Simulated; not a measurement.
# Effect of holes 2.0×10^22 cm⁻³ on MgO

The parent structure is MgO in the rock salt structure (space group Fm-3m, No. 225; a = 4.2141 Å).

One thing is altered: hole doping at 2.0×10^22 cm⁻³ (0.374 per cell), with a uniform compensating background at fixed cell and a 300 K Fermi–Dirac width.

All numbers come from plane-wave PAW DFT at the PBEsol level (unnamed code 420 eV), without spin-orbit coupling or spin polarisation, so a magnetic state of the O 2p holes was not tried. Γ-centred 31×31×31 mesh, Fermi–Dirac width 0.0259 eV.

The gap between the host's bands grows by 0.69 eV to 5.31 eV and the gap character remains direct at Γ. The Fermi level relative to the doped band's edge (positive inside the band; to 0.05 eV) is +0.40 eV.

Final structure:

```xyz
2
Lattice="0.0000 2.1071 2.1071 2.1071 0.0000 2.1071 2.1071 2.1071 0.0000" Properties=species:S:1:pos:R:3 pbc="T T T"
O      0.0000     0.0000     0.0000
Mg     2.1071     2.1071     2.1071
```
Cell charge +0.374189.

Charged cell with a jellium background: band edges are those of the host's band count, and energies are not comparable with the neutral cell. Semilocal Kohn–Sham gaps tend to fall short of experiment. Each relaxation kept the symmetry of its starting cell; stability was not tested.
